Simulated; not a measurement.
Time series of an NVE run of KMgF3 (cubic perovskite), cell K8Mg8F24, started from the crystal [in the run: it stayed crystalline; density 2.63 g/cm³, volume +20 % from the start crystal's]. Method: PBE (plane waves, PAW). Free energies are counted from the first row's. On the run's last frame a denser k-mesh moved the forces by 0.002 eV/Å rms, the static pressure by -0.02 GPa and the free energy by -2 meV/atom, which is about how far such values are converged.

```
t (fs)  F − F0 (eV)  E_kin (eV)  P (GPa)  gap at the supercell's Γ (eV)
------  -----------  ----------  -------  -----------------------------
0.0           0.000       6.847     0.25                           5.39
84.0         -0.332       7.181    -1.69                           4.84
168.0         0.603       6.250    -1.26                           4.88
252.0         0.765       6.085    -0.73                           4.63
336.0         0.244       6.606    -1.01                           4.71
420.0        -0.052       6.900    -0.51                           5.43
504.0        -0.016       6.867    -0.58                           4.95
588.0         0.660       6.193    -1.89                           4.77
672.0         0.522       6.328    -1.03                           4.82
756.0         0.336       6.513    -1.55                           4.74
840.0         0.050       6.800    -0.21                           5.04
924.0         0.615       6.237    -1.75                           4.80
1008.0       -0.301       7.151    -0.76                           4.95
1092.0        0.841       6.009     0.13                           5.17
1176.0        0.683       6.169    -0.80                           4.74
1260.0        0.450       6.400    -1.46                           4.76
1344.0       -0.665       7.514    -0.60                           5.34
1428.0        0.304       6.547    -1.27                           4.93
1512.0        0.931       5.921    -0.28                           4.88
1596.0        0.543       6.308    -0.82                           4.94
1680.0       -0.145       6.995    -0.74                           4.86
1764.0       -0.441       7.290    -1.61                           4.71
1848.0        1.897       4.957     0.49                           4.45
1932.0        0.422       6.429    -0.77                           5.42
2016.0        0.761       6.088     0.00                           5.23
2100.0        0.468       6.384     0.20                           4.88
2184.0        0.618       6.232     0.30                           5.19
2268.0        1.369       5.484     0.72                           4.72
2352.0        0.581       6.272    -0.87                           4.94
2436.0       -0.054       6.905    -1.44                           5.01
2520.0       -0.359       7.210    -1.00                           4.92
2604.0        1.451       5.403    -1.27                           4.63
2688.0        0.399       6.452    -1.52                           5.06
2772.0       -0.365       7.216    -0.91                           5.34
2856.0        0.050       6.800    -0.85                           5.03
2940.0        0.301       6.552    -1.84                           4.84
3024.0        1.368       5.486     0.67                           5.14
3108.0        0.565       6.287    -0.18                           5.02
3192.0        0.477       6.377    -0.37                           5.09
3276.0        0.425       6.425     0.52                           5.11
3360.0        0.781       6.073    -0.56                           5.18
3444.0        0.799       6.053    -0.69                           4.93
3528.0        0.098       6.754    -0.75                           5.19
3612.0        0.320       6.533    -0.20                           5.12
3696.0        0.349       6.503    -0.03                           5.29
3780.0        0.221       6.631    -2.06                           4.75
3864.0       -0.940       7.791    -1.60                           5.32
3948.0        0.989       5.864    -0.50                           5.12
4032.0        0.615       6.238    -2.06                           4.84
4116.0        1.131       5.722    -0.40                           4.56
4200.0       -0.132       6.984    -1.16                           4.84
4284.0        0.278       6.572    -0.61                           4.80
4368.0        0.179       6.674    -1.25                           4.94
```

Q: Estimate the mean temperature and pressure of the run and judge its energy conservation.

A: With 3N − 3 = 117 degrees of freedom, T = 2⟨E_kin⟩/((3N − 3)k_B) = 1297 ± 3 K over all steps; mean pressure -0.79 ± 0.04 GPa; F + E_kin drifts by 0.01 meV/atom per ps, negligible against the kinetic energy. The gap at the supercell's Γ point averages 4.95 eV.
